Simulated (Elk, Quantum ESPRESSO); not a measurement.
# One structure in several programs: HoGeAu (P6_3mc, 6 atoms in the cell)

Self-consistent single point.

```yaml
crystal:
  lattice:
    - [4.41552, 0.00000, 0.00000]
    - [-2.20776, 3.82395, 0.00000]
    - [0.00000, 0.00000, 7.30024]
  atoms:
    - { symbol: Ho, position: [0.00000, 0.00000, 0.46065], spin: 4.0 }
    - { symbol: Ho, position: [0.00000, 0.00000, 0.96065], spin: 4.0 }
    - { symbol: Ge, position: [0.33333, 0.66667, 0.75383] }
    - { symbol: Ge, position: [0.66667, 0.33333, 0.25383] }
    - { symbol: Au, position: [0.66667, 0.33333, 0.66882] }
    - { symbol: Au, position: [0.33333, 0.66667, 0.16882] }
```
(The spins are starting values, not results.)

All programs got the same cell, k-point mesh and kind of occupations, and the same starting moments (in Elk's words: spinpol = true; swidth = 0.00367493 Ha); potentials, basis and cutoffs are each program's usual ones.

```json
[
 {"code": "Elk", "model": "PBEsol, all-electron FP-LAPW, Elk's shipped species files, LAPW+lo basis", "size of the net moment (μB/atom)": "1.24", "k-points": "12", "cutoff": "rgkmax 7.5"},
 {"code": "Quantum ESPRESSO", "model": "PBEsol, SSSP 1.1.2 efficiency (PBE) pseudopotentials", "size of the net moment (μB/atom)": "1.25", "k-points": "8", "cutoff": "60 Ry"}
]
```

The spread over the programs that give each value: size of the net moment within 0.01 μB/atom.

The starting cell comes from a database of computed structures (which also holds hypothetical and non-ambient phases and stackings), without a prior relaxation at this level. On Elk's run: Spin-orbit coupling is off. The magnetic order is the one reached from the typed start; others were not searched systematically. With U or open f shells several self-consistent states can exist. The f electrons are in the valence without U or exact exchange, which can misplace them near the Fermi level. Spin-orbit terms, which matter for f shells, are left out. Values depend on the basis (sphere radii, cutoffs, local orbitals), which need not be converged. Without a gap this mesh is coarse (it stands for a supercell whose shortest vector is 18 Å).

Q: Why do the programs differ, and what cannot be compared?

A: Differences of this kind can come from the potentials, where these differ, and from what each basis and cutoff leave unconverged. The zero of total energies and Fermi levels follows the potentials and each program's conventions, so they are not compared here. Elk treats all electrons, but the usual bases taken here (sphere radii, linearisation, local orbitals, empty states) were not tested for convergence, so the values are no reference for the others. Site moments depend on each program's spheres or projections; the total moment of the cell does not. The programs reduce the same mesh by symmetry to different extents, which changes the work and not the result.

Left out of this page: unnamed code (with a known weakness of the program); FLEUR (stopped by limits of time or memory).
